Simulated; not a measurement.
Consider this model of amorphous B32N32H4.

```
CELL_PARAMETERS angstrom
      8.79084     0.00000     0.00000
      0.00000     8.79084     0.00000
      0.00000     0.00000     8.79084
ATOMIC_POSITIONS crystal
  B  0.44467 0.20266 0.58223
  B  0.09333 0.39426 0.56281
  B  0.59381 0.46496 0.62651
  B  0.00589 0.83358 0.35912
  B  0.87143 0.37396 0.34710
  B  0.14336 0.67223 0.58919
  B  0.14965 0.80248 0.11532
  B  0.00702 0.01262 0.10038
  B  0.88798 0.62230 0.90859
  B  0.11638 0.73835 0.85437
  B  0.23219 0.22457 0.05712
  B  0.57678 0.71618 0.51357
  B  0.00547 0.91023 0.63924
  B  0.38879 0.36830 0.10344
  B  0.66340 0.39626 0.15357
  B  0.78351 0.38065 0.78753
  B  0.70801 0.65775 0.78676
  B  0.99092 0.60275 0.39480
  B  0.29370 0.44344 0.52798
  B  0.74972 0.61570 0.30584
  B  0.86175 0.92649 0.88111
  B  0.53126 0.13718 0.15100
  B  0.19009 0.22070 0.57075
  B  0.15458 0.53784 0.04516
  B  0.22697 0.62105 0.31625
  B  0.71567 0.15462 0.26866
  B  0.47916 0.54112 0.30044
  B  0.80103 0.17018 0.99208
  B  0.95471 0.16801 0.75495
  B  0.71620 0.23422 0.52980
  B  0.21173 0.00124 0.92688
  B  0.55807 0.00935 0.44090
  N  0.72449 0.36746 0.63310
  N  0.51211 0.45937 0.15857
  N  0.05027 0.24635 0.64787
  N  0.68704 0.22846 0.11151
  N  0.59108 0.13643 0.54563
  N  0.78184 0.46451 0.23780
  N  0.60769 0.63086 0.65550
  N  0.44219 0.37944 0.61463
  N  0.12970 0.10482 0.02639
  N  0.23075 0.39107 0.05703
  N  0.85362 0.01601 0.02932
  N  0.58850 0.05029 0.27909
  N  0.84983 0.24856 0.86033
  N  0.93614 0.00455 0.75805
  N  0.80347 0.22418 0.38557
  N  0.05960 0.89941 0.20756
  N  0.39795 0.20192 0.09112
  N  0.88037 0.70284 0.33862
  N  0.31221 0.12218 0.56510
  N  0.20022 0.65120 0.15690
  N  0.04913 0.59930 0.92659
  N  0.53108 0.86992 0.52038
  N  0.18837 0.52349 0.63139
  N  0.76198 0.51995 0.86810
  N  0.97857 0.94033 0.48522
  N  0.33306 0.51557 0.37624
  N  0.18437 0.84315 0.95636
  N  0.98860 0.44456 0.43129
  N  0.80776 0.76817 0.86658
  N  0.09081 0.77961 0.69462
  N  0.59613 0.63423 0.36606
  N  0.12619 0.70643 0.42277
  H  0.29968 0.04498 0.83369
  H  0.92433 0.03934 0.46108
  H  0.39781 0.39407 0.72270
  H  0.50727 0.90093 0.62989
```

Methods: PBE, scalar-relativistic without spin-orbit coupling; r2SCAN, scalar-relativistic without spin-orbit coupling; HSE06, scalar-relativistic without spin-orbit coupling. Neutral PBE cell, which sets geometry, pressure and energy: sampling: a 2×2×2 Γ-centred mesh; Fermi-Dirac width 0.02 eV; no spin polarisation. The usual formal charges leave 4 electrons over, so the level spacing at the Fermi energy parts defect or band states and needn't be the band gap. Exact exchange is cut at the faces of this 9 Å cell, which leaves hybrid gaps a finite-size error.

A CHGNet melt-quench gave the starting glass, which DFT then relaxed. N atoms were pushed apart during the dynamics, to hinder bonds among them. The hot cell started wider than the set density and was brought back towards it in steps. It is the lowest in DFT energy of 2 quenches. It is a model cell: composition and starting density were chosen by hand, and all elements were melted together. No dispersion term was used. The simulated quench is rapid and tends to freeze in more defects than a deposited or slowly cooled glass has. Values belong to this one cell and scatter from quench to quench. The volume was held where the preparation left it.

Task: Give the pressure, the energy against reference phases and the spacing of the highest filled and lowest empty levels.

Result: 
- Pressure on a 2×2×2 Γ-centred mesh = 2.86 GPa
- Largest force and stress component on that mesh (the relaxation ran on one k-point at (1/4, 1/4, 1/4)) = 0.03 eV/Å and 5.3 GPa
- Energy relative to bulk hexagonal BN (AA') + H2 gas (lowest mix at this level among the phases computed, not always the ambient ones) = 0.476 eV/atom
- Level spacing at the Fermi energy on a 2×2×2 Γ-centred mesh (PBE) = 1.89 eV
- Level spacing at the Fermi energy at the zone centre (PBE) = 1.97 eV
- Level spacing at the Fermi energy at the zone centre (r2SCAN) = 2.36 eV
- Level spacing at the Fermi energy at the zone centre (HSE06) = 3.14 eV
- Distance between the nearest levels spread over more than a fifth of the atoms or a third of the atoms of their main element (six at least) (PBE, zone centre) = 3.20 eV

Task: At PBE and the zone centre, how localised are the states just below and above the Fermi level (participation number: the atoms over which a state spreads)?

Result: The highest filled state is spread over 9.4 atoms' worth, largest on N51, with weights by element (charge in smoothed Voronoi cells) N 0.55, B 0.43, H 0.02. The lowest empty state is spread over 21.3 atoms' worth, largest on B26, with weights by element (charge in smoothed Voronoi cells) B 0.69, N 0.29, H 0.02.

At PBE the levels at the filled edge of the gap are localised (band-tail or defect states), and the nearest spread-out levels lie 3.2 eV apart at the zone centre.

Neighbours within B-B 1.97 Å, B-N 1.80 Å, B-H 1.38 Å, N-N 1.70 Å, N-H 1.22 Å, H-H 0.90 Å count as bonded. Two cations that share two anions don't count as bonded, nor two that share one unless they lie closer than B-B 1.80 Å.

Added carriers, by PBE, scalar-relativistic without spin-orbit coupling on one k-point at (1/4, 1/4, 1/4). Charged cells keep the cell fixed and stand in a uniform background, with no image correction, at a width of 0.01 eV; where the count is odd the moment is locked at 1 μB, unless the neutral cell bore moments. Each starts from the undistorted neutral geometry alone. PBE's self-interaction favours spread-out carriers, so it can miss traps that a hybrid finds.

Task: What happens at PBE when the cell takes an extra electron and the atoms relax?

Result: Relaxation lowers the charged cell by 0.59 eV. The largest moves are B8 0.40 Å, B26 0.35 Å, H65 0.32 Å, N41 0.30 Å. The level that holds the added charge spreads over 7.9 atoms' worth, most on B8 (weight 0.26): a partly localised carrier. No bond crosses its cut-off with a change of over 0.15 Å. Made neutral again at that geometry, the cell lies +1.41 eV from the neutral start (a closed shell was imposed there, with levels 0.20 eV apart, so this is an upper bound).

Task: What happens at PBE when the cell takes a hole and the atoms relax?

Result: Relaxation lowers the charged cell by 0.90 eV. The largest moves are B19 0.32 Å, B23 0.26 Å, N51 0.24 Å, N58 0.18 Å. The level that was emptied spreads over 10.8 atoms' worth, most on B2 (weight 0.20): a partly localised carrier. No bond crosses its cut-off with a change of over 0.15 Å. Made neutral again at that geometry, the cell lies +1.08 eV from the neutral start (a closed shell was imposed there, with levels 0.29 eV apart, so this is an upper bound).

A PBE run started with 1 μB on atoms that lack a bond or may hold spare charge lost its moments; other starts weren't tried.
